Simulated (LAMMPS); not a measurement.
Size effects in liquid ZnSe (melted from a zinc-blende crystal) at 1980 K and zero pressure.

Level of theory: classical MD, pair style sw, file CdTeZnSeHgS0.sw (LAMMPS).

```json
[
 {"atoms": "64", "volume": "26.6 ± 0.2 Å³/atom", "first peak of g(r), Se-Zn": "2.56 Å, height 4.9", "D(Se)": "(3.7 ± 0.3) × 10^-5 cm²/s", "D(Zn)": "(7 ± 1) × 10^-5 cm²/s", "rough cost (core-seconds per simulated ps)": "0.09"},
 {"atoms": "216", "volume": "26.55 ± 0.06 Å³/atom", "first peak of g(r), Se-Zn": "2.59 Å, height 4.4", "D(Se)": "(4.6 ± 0.5) × 10^-5 cm²/s", "D(Zn)": "(7.3 ± 0.8) × 10^-5 cm²/s", "rough cost (core-seconds per simulated ps)": "0.20"},
 {"atoms": "4096", "volume": "26.62 ± 0.01 Å³/atom", "first peak of g(r), Se-Zn": "2.57 Å, height 4.3", "D(Se)": "(5.60 ± 0.10) × 10^-5 cm²/s", "D(Zn)": "(7.2 ± 0.2) × 10^-5 cm²/s", "rough cost (core-seconds per simulated ps)": "7"},
 {"atoms": "17576", "volume": "26.64 ± 0.02 Å³/atom", "first peak of g(r), Se-Zn": "2.57 Å, height 4.3", "D(Se)": "(6.06 ± 0.02) × 10^-5 cm²/s", "D(Zn)": "(7.88 ± 0.07) × 10^-5 cm²/s", "rough cost (core-seconds per simulated ps)": "24"}
]
```

Periodic images slow diffusion in small cells, by a term that falls as 1/L. Costs are rough.

Caution: the real compound melts congruently only under the pressure of its own vapour and loses its more volatile element when open.

Caution: this liquid lies under the melting point of about 2190 K that CdTeZnSeHgS0.sw gives, so it is undercooled.

Caution (row 216): enthalpy drifts during the constant-pressure average: a transition or slow ageing; fluctuation values are void.

Errors of D are the spread over four groups of atoms in one short run; a floor of about 5 %, a picked value, is safer.

Errors shown are sampling errors alone.
